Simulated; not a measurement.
# ZnCu2GeS4, pressure series

Base system: ZnCu2GeS4 (space group I-4, No. 82; a = 5.3598 Å, c = 10.6502 Å).

Cell and atoms are relaxed at each pressure.

Computed with PBE, without spin-orbit coupling.

Computed cases, in order: 0 GPa (base); pressure 3 GPa; pressure 7 GPa; pressure 15 GPa; pressure 30 GPa.

**Question.** Between which two neighbouring cases does the gap turn between direct and indirect?

**Answer.** Between pressure 15 GPa (1.11 eV, direct at Γ) and pressure 30 GPa (1.38 eV, indirect, Γ → X). The whole series: 0 GPa (base): 0.47 eV, direct at Γ; pressure 3 GPa: 0.63 eV, direct at Γ; pressure 7 GPa: 0.81 eV, direct at Γ; pressure 15 GPa: 1.11 eV, direct at Γ; pressure 30 GPa: 1.38 eV, indirect, Γ → X.

Load acts through the strain it causes; cell and atoms are relaxed under it. No phonon test of stability was made. No other phases were tried under pressure. The final runs are not spin-polarised.
